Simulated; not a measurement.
ZnSe under load (space group F-43m), r2SCAN with spin-orbit coupling, rigid bands run with an electronic-structure code. Condition of this run: hydrostatic pressure of -2.4 GPa (compression positive) (the target of the relaxation). Band gap 1.65 eV, N_c = 1.14e18 cm⁻³ and N_v = 2.90e19 cm⁻³ at 300 K, conductivity masses of 0.129 mₑ (electrons) and 0.704 mₑ (holes). Take k_BT = 0.02585 eV.

### Question
What thermal injection velocity √(2k_BT/πm) limits a ballistic channel?

### Answer
1.50e7 cm/s for electrons and 6.41e6 cm/s for holes, a ratio of √(m_h/m_e) = 2.34, for dilute carriers.

### Question
A film of it is 5 nm thick. Estimate the confinement energies in an infinite well.

### Answer
ħ²π²/(2m t²) = 0.376 eV·nm²/(m/mₑ × t²) gives 117 meV for electrons and 21.4 meV for holes, so the gap would widen to about 1.79 eV. Finite barriers and nonparabolic bands lower this, and with several valleys or bands the heaviest mass along the normal sets the lowest level, not this average.

### Question
Find the intrinsic carrier density and the intrinsic Fermi level.

### Answer
n_i = √(N_c N_v) exp(−E_g/2k_BT) = 5.75e18 × exp(−31.91) = 7.9e4 cm⁻³. The level lies (k_BT/2) ln(N_v/N_c) = 42 meV from mid-gap (positive towards the conduction band). Each 0.1 eV added to the gap lowers n_i by a factor of 6.9.

Rigid bands with the computed gap; masses take one relaxation time for all states. Geometry: cell and atoms relaxed with PBEsol.
